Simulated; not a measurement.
Start from Pt in the fcc (Cu type) structure (space group Fm-3m, No. 225; relaxed with 0.1 eV smearing).

```
CELL_PARAMETERS angstrom
      0.00000     1.98603     1.98603
      1.98603     0.00000     1.98603
      1.98603     1.98603     0.00000
ATOMIC_POSITIONS crystal
  Pt 0.00000 0.00000 0.00000
```

Cartesian axes are those of the cell as printed.

Computed with PBE/PAW, no SOC.

Before the change:

* **Shortest interatomic distance**: 2.809 Å

It is then changed as follows: biaxial strain −4.02 %, plane normal [001], relaxed out of plane (Cartesian); in-plane vectors clamped, the third vector and the atoms free.

### Question
How does this affect the in-plane stress?

### Answer
The mean in-plane stress (compression positive) amounts to +12.4 GPa.

### Question
What does the calculation give for the out-of-plane strain after the change?

### Answer
The out-of-plane strain is +5.70 %.

### Question
What does the calculation give for the shortest interatomic distance after the change?

### Answer
The shortest interatomic distance drops by 0.113 Å, from 2.809 Å to 2.696 Å.

No phonon test of stability was made. The final runs are not spin-polarised.
